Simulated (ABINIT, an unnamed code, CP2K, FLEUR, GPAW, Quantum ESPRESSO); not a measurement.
## CuGaSe₂ (I-42d, 8 atoms in the cell) computed with different codes at matched settings

Self-consistent single point, at a second geometry (lattice scaled by 0.98). First geometry:

```
CELL_PARAMETERS angstrom
     -2.82940     2.82940     5.55794
      2.82940    -2.82940     5.55794
      2.82940     2.82940    -5.55794
ATOMIC_POSITIONS crystal
  Ga 0.50000 0.50000 0.00000
  Ga 0.25000 0.75000 0.50000
  Cu 0.00000 0.00000 0.00000
  Cu 0.75000 0.25000 0.50000
  Se 0.87500 0.87500 0.50000
  Se 0.12500 0.62500 0.00000
  Se 0.37500 0.37500 0.50000
  Se 0.62500 0.12500 0.00000
```

Shared settings, as the unnamed code writes them: kpoints.mp_grid.grid = 3 3 3; scf.occupations.method = fermi_dirac; scf.occupations.width = 0.05 eV. Potentials and cutoffs stand in the table.

| code | model | ΔF from the first geometry (meV/atom) | pressure (GPa) | largest force (eV/Å) | gap on the mesh (eV) | cutoff |
|---|---|---|---|---|---|---|
| unnamed code | PBE, default PAW files | 28.1 | 5.84 | 0.415 | 0.400 | default |
| CP2K | PBE, GPW, DZVP-MOLOPT-SR-GTH basis, GTH-PBE potentials (GTH_POTENTIALS) | 36.5 | 7.11 | 0.384 | 0.389 | grid 600 Ry |
| ABINIT | PBE, PAW (JTH v2.0 PBE PAW) | 29.0 | 5.93 | 0.412 | 0.403 | 30 Ha |
| Quantum ESPRESSO | PBE, PseudoDojo standard norm-conserving (PBE) pseudopotentials | 28.5 | 5.92 | 0.437 | 0.377 | 95 Ry |
| GPAW | PBE, GPAW PAW datasets PBE (gpaw-data 1.0.1) | 34.6 | 6.73 | 0.483 | 0.435 | 850 eV |
| FLEUR | PBE, all-electron FLAPW (FLEUR), scalar-relativistic valence | 34.7 | – | 0.415 | 0.385 | Kmax 3.8 1/bohr |

A dash marks a value that a program does not give, or that is left out as unsure.

Gaps are read on the mesh.

The spread over the programs that give each value: ΔF from the first geometry within 8.4 meV/atom; pressure within 1.27 GPa; largest force within 0.099 eV/Å; gap on the mesh within 0.058 eV.

CP2K uses small atom-centred bases, whose incompleteness enters pressures, forces and empty levels differently from a plane-wave cutoff. FLEUR treats all electrons, but the usual bases taken here (sphere radii, linearisation, local orbitals, empty states) were not tested for convergence, so the values are no reference for the others. The unnamed code's pressure is given at a fixed set of plane waves, as the other plane-wave codes print theirs; with its correction for the finite basis it is 5.88 GPa. In the pressure, CP2K (by 1.19) lies more than 1 GPa from the median of the plane-wave programs.

The starting cell has typed, rounded lattice constants, without a prior relaxation at this level. Its lattice was rescaled by a random factor within 2.5 % of one. For this run, on top of that: lattice scaled by 0.98.

Left out of this page: SIESTA (unsound by tests on forces, stress, charge or solver warnings).

Keys are those of the unnamed code.
